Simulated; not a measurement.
Migration barriers of interstitials in oxides: PBE bands (plane waves to 420 eV, PAW, climbing-image NEB) beside r2SCAN single points (500 eV) at the PBE geometries. Forward barriers of single hops from the lowest site run, static nuclei, no finite-size correction. The rows are a random draw from the bands that converged and passed our checks of state and shape. Saddle orders were checked for a part of the study's bands only and are not shown. Charge states are imposed. Spin-orbit coupling is left out.

| Defect | Route | Hop (Å), direction in the unit cell | End over start, densest mesh run (eV) | Cell and PBE mesh | r2SCAN k-points | PBE (eV) | r2SCAN (eV) |
|---|---|---|---|---|---|---|---|
| interstitial Na in beta Ga2O3, charge +1 | Na moves farthest | 1.78 along (-0.05, -0.50, -0.13) | 0.00 | 160 sites, Γ | same mesh | 0.29 | 0.32 |
| interstitial Cu in alpha quartz, charge +1 | Cu moves farthest | 1.86 along (0.05, 0.09, 0.33) | 0.00 | 243 sites, Γ | same mesh | 0.09 | 0.06 |
| interstitial Mg in monoclinic HfO2, charge +2 | Mg moves farthest | 3.47 along (0.00, 0.42, -0.50) | 0.00 | 96 sites, Γ | same mesh | 2.63 | (withheld) |
| interstitial Ag in tetragonal SrTiO3, charge +1 | Ag moves farthest | 2.46 along (0.19, -0.21, 0.24) | 0.53 | 80 sites, one k-point at (0.250, 0.250, 0.250) | same mesh | 1.27 | (withheld) |
| interstitial Na in corundum, charge +1 | Na moves farthest | 2.78 along (0.33, 0.67, -0.01) | 0.74 | 270 sites, Γ | same mesh | 2.35 | 2.41 |
| interstitial Cu in polar orthorhombic HfO2, charge +1 | Cu moves farthest | 3.35 along (0.50, 0.40, 0.00) | 0.00 | 96 sites, Γ | same mesh | 1.54 | 1.56 |
| interstitial Li in beta Ga2O3, charge +1 | Li moves farthest | 1.66 along (-0.03, 0.50, 0.07) | 0.00 | 160 sites, Γ | same mesh | 0.31 | 0.32 |
| interstitial Na in alpha quartz, charge +1 | Na moves farthest | 1.84 along (-0.02, 0.03, -0.33) | 0.00 | 243 sites, Γ | same mesh | 0.11 | 0.12 |

**Question.** Some entries are withheld; supply them.

**Answer.** 
- interstitial Ag in tetragonal SrTiO3, charge +1, r2SCAN (eV): 1.35
- interstitial Mg in monoclinic HfO2, charge +2, r2SCAN (eV): 2.61
